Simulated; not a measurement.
A 63-atom cell of C vacancy + C vacancy + Be interstitial in diamond, charge 0, off equilibrium (a step of a relaxation). The numbers are results of PBE, PAW (plane waves to 420 eV), not measurements. 2×2×2 shifted k-points, no spin polarisation. The relaxation began from host sites, with small random moves.

```
63
Lattice="7.143 0.000 0.000 0.000 7.143 0.000 0.000 0.000 7.143" Properties=species:S:1:pos:R:3 pbc="T T T"
C      0.002     1.798     1.844
C      0.864     2.675     2.731
C      1.769     0.018     1.731
C      1.787     1.734     0.031
C      2.693     0.852     2.638
C      2.691     2.637     0.852
C     -0.001     0.011     3.631
C     -0.042     1.755     5.387
C      0.870     0.881     4.410
C      0.858     2.723     6.229
C      1.792     0.043     5.316
C      1.779     1.730     3.551
C      2.706     0.860     6.208
C      2.686     2.681     4.460
C      0.027     3.519     0.011
C     -0.058     5.365     1.774
C      0.836     4.448     0.897
C      0.890     6.289     2.633
C      1.769     3.629     1.778
C      1.784     5.300     0.017
C      2.684     4.468     2.685
C      2.697     6.229     0.840
C      0.003     3.575     3.564
C      0.043     5.329     5.327
C      0.901     4.468     4.465
C      0.851     6.241     6.292
C      1.778     3.576     5.357
C      1.794     5.354     3.574
C      2.675     4.457     6.248
C      2.678     6.251     4.473
C      3.608    -0.039     0.028
C      3.545     1.838     1.774
C      4.415     0.869     0.917
C      4.458     2.673     2.675
C      5.369    -0.037     1.832
C      5.332     1.805     0.051
C      6.254     0.945     2.649
C      6.258     2.619     0.889
C      3.563     0.001     3.574
C      3.575     1.778     5.359
C      4.463     0.898     4.472
C      4.460     2.684     6.245
C      5.337    -0.056     5.366
C      5.353     1.792     3.567
C      6.257     0.947     6.276
C      6.242     2.676     4.466
C      3.570     3.563    -0.001
C      3.577     5.351     1.789
C      4.469     4.458     0.889
C      4.461     6.256     2.673
C      5.350     3.576     1.789
C      5.313     5.385    -0.029
C      6.248     4.462     2.687
C      6.276     6.252     0.839
C      3.569     3.568     3.563
C      3.577     5.357     5.364
C      4.472     4.464     4.468
C      4.420     6.213     6.234
C      5.365     3.573     5.353
C      5.359     5.364     3.565
C      6.239     4.418     6.287
C      6.264     6.298     4.430
Be     0.397     0.421     0.468
```

Question: Which atoms (counted from 1) feel the largest forces, and how much energy is released by the end of this relaxation?

Answer: 
```tsv
atom	Fx	Fy	Fz	size (eV/Å)
C7	-0.19	0.29	-4.00	4.01
C24	-2.39	1.88	2.48	3.92
C26	3.14	-0.65	-1.80	3.67
C4	0.50	0.93	-3.49	3.64
C54	-1.97	-0.29	2.94	3.55
C62	-0.82	-2.81	1.88	3.47
```
Relaxation lowers the energy by 3.51 eV.
